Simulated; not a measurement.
Start of a relaxation of (CaS)6/(CdSe)6 rock salt (001) superlattice on BaO (CdSe held in this type, which need not be the stable form):

```xyz
24
Lattice="3.9412 0.0000 0.0000 0.0000 3.9412 0.0000 0.0000 0.0000 34.7091" Properties=species:S:1:pos:R:3 pbc="T T T"
Ca     0.0000     0.0000     0.0000
S      1.9706     1.9706     0.0000
Ca     1.9706     1.9706     2.8798
S      0.0000     0.0000     2.8798
Ca     0.0000     0.0000     5.7595
S      1.9706     1.9706     5.7595
Ca     1.9706     1.9706     8.6393
S      0.0000     0.0000     8.6393
Ca     0.0000     0.0000    11.5190
S      1.9706     1.9706    11.5190
Ca     1.9706     1.9706    14.3988
S      0.0000     0.0000    14.3988
Cd     0.0000     0.0000    17.2912
Se     1.9706     1.9706    17.2912
Cd     1.9706     1.9706    20.1963
Se     0.0000     0.0000    20.1963
Cd     0.0000     0.0000    23.1014
Se     1.9706     1.9706    23.1014
Cd     1.9706     1.9706    26.0065
Se     0.0000     0.0000    26.0065
Cd     0.0000     0.0000    28.9115
Se     1.9706     1.9706    28.9115
Cd     1.9706     1.9706    31.8166
Se     0.0000     0.0000    31.8166
```

The numbers are results of PBE (plane waves to 420 eV, PAW), not measurements. Spin–orbit coupling is left out. Its k-point mesh 8×8×1, Fermi–Dirac width 0.01 eV.

Held fixed: cell quantities a, b, angles; free forces relaxed under 0.02 eV/Å.

Question: What does it relax into, and how much energy is released?

Answer: The energy falls by 0.049 eV, and the end has space group P4/nmm, which the start had and the run cannot lower.

```xyz
24
Lattice="3.9412 0.0000 0.0000 0.0000 3.9412 0.0000 0.0000 0.0000 34.9947" Properties=species:S:1:pos:R:3 pbc="T T T"
Ca     0.0000     0.0000     0.0498
S      1.9706     1.9706     0.0445
Ca     1.9706     1.9706     2.9336
S      0.0000     0.0000     2.9371
Ca     0.0000     0.0000     5.8187
S      1.9706     1.9706     5.8162
Ca     1.9706     1.9706     8.6985
S      0.0000     0.0000     8.7011
Ca     0.0000     0.0000    11.5837
S      1.9706     1.9706    11.5801
Ca     1.9706     1.9706    14.4675
S      0.0000     0.0000    14.4728
Cd     0.0000     0.0000    17.3535
Se     1.9706     1.9706    17.4665
Cd     1.9706     1.9706    20.3720
Se     0.0000     0.0000    20.3370
Cd     0.0000     0.0000    23.2757
Se     1.9706     1.9706    23.2894
Cd     1.9706     1.9706    26.2363
Se     0.0000     0.0000    26.2225
Cd     0.0000     0.0000    29.1399
Se     1.9706     1.9706    29.1750
Cd     1.9706     1.9706    32.1584
Se     0.0000     0.0000    32.0454
```
